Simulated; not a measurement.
Start from BeSe in the zinc blende structure (space group F-43m, No. 216; a = 5.162 Å). Axes: x, y, z lie along the cube axes.

Computed with r2SCAN/PAW, no spin-orbit coupling.

Strains are applied to the cell and any free atomic positions relax; under biaxial strain the out-of-plane vector relaxes too.

One change was made to it. Results:

```tsv
quantity	base	after
energy relative to the base (free energy F)	0 meV/atom	+3.8 meV/atom
smallest direct gap	5.04 eV	4.85 eV
```

Task: Name the change that was made.
A. isotropic strain +5.35 %
B. isotropic strain −1.99 %
C. biaxial strain +2.65 %, plane normal [001], relaxed out of plane
D. strain tensor (xx, yy, zz, yz, xz, xy) = (−0.79, −0.58, +1.14, −1.01, +0.50, +0.74) %

Result: D, strain tensor (xx, yy, zz, yz, xz, xy) = (−0.79, −0.58, +1.14, −1.01, +0.50, +0.74) %. For comparison, the energy relative to the base in the other runs: biaxial strain +2.65 %, plane normal [001], relaxed out of plane gives +10 meV/atom; isotropic strain +5.35 % gives +95 meV/atom; isotropic strain −1.99 % gives +16 meV/atom.

Stability against distortions was not tested.
